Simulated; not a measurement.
Start of a relaxation of HfS2 on HfS2 (HfS2 octahedral (1T); facing S atop S, which symmetry holds and which is mostly a maximum against sliding):

```xyz
6
Lattice="3.6177 0.0000 0.0000 -1.8089 3.1330 0.0000 0.0000 0.0000 26.9000" Properties=species:S:1:pos:R:3 pbc="T T T"
S      1.8089     1.0443     9.0000
Hf     0.0000     0.0000    10.4500
S      0.0000     2.0887    11.9000
S      0.0000     2.0887    15.0000
Hf     0.0000     0.0000    16.4500
S      1.8089     1.0443    17.9000
```

All values below come from PBE+D3(BJ) (plane waves to 420 eV, PAW). No spin–orbit coupling. Its k-point mesh 9×9×1, Fermi–Dirac width 0.01 eV. A dipole correction is on.

Held fixed: the whole cell; free forces relaxed under 0.012 eV/Å.

What does it relax into, and how much energy is released?

The energy falls by 0.030 eV, and the end has space group P-6m2, which the start had and the run cannot lower; the largest move of an atom within the cell is 0.167 Å (S6).

```xyz
6
Lattice="3.6177 0.0000 0.0000 -1.8089 3.1330 0.0000 0.0000 0.0000 26.9000" Properties=species:S:1:pos:R:3 pbc="T T T"
S      1.8089     1.0443     8.8325
Hf     0.0000     0.0000    10.2882
S      0.0000     2.0887    11.7396
S      0.0000     2.0887    15.1604
Hf     0.0000     0.0000    16.6118
S      1.8089     1.0443    18.0675
```
